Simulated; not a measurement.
Consider the formation energy of V_Cu in Cu (fcc, Fm-3m). Reaction: 107 Cu (fcc) → cell A.

A: a supercell of 108 sites of Cu (fcc, Fm-3m) with one empty Cu site amid 12 Cu; spin state with PBE: run without spin.

Method: PAW, neutral cells at 0 K with nuclei at rest, on structures from PBE. The program runs with its default PAW set. Other levels take these structures. The lattices are those relaxed with PBE, so at other levels the solids can be strained, which adds to the spread. Larger cells are relaxed from a start prepared with the learned potential CHGNet, on a coarser mesh till forces fall under 0.03 eV/Å, which some starts already meet. A dispersion term (D3(BJ), or D4 for r2SCAN) was computed beside these levels and is taken off wherever the name lacks it. The PAW files were made for PBE and serve at the other functionals too. Space groups of crystals are read within 0.01 Å. Mesh and cell size may move defect energies by 0.1 eV or more. Cell A has symmetry Pm-3m within 0.02 Å and got no random move, so less symmetric positions, which may lie lower, weren't tried.

Measured vacancy formation enthalpy: 1.35 eV (midpoint of the printed range; sources disagree; as tabulated in arXiv:mtrl-th/9602003). It comes from high temperatures and an isolated vacancy, so it sets the scale and ranks no level.

### Question
What do the levels (PBE, r2SCAN) give beside the measured value?

### Answer
```
Level   computed (eV)  computed less measured
------  -------------  ----------------------
PBE              1.10                   -0.25
r2SCAN           1.33                   -0.02
```

The levels shown span 0.23 eV, from PBE (1.10) to r2SCAN (1.33).
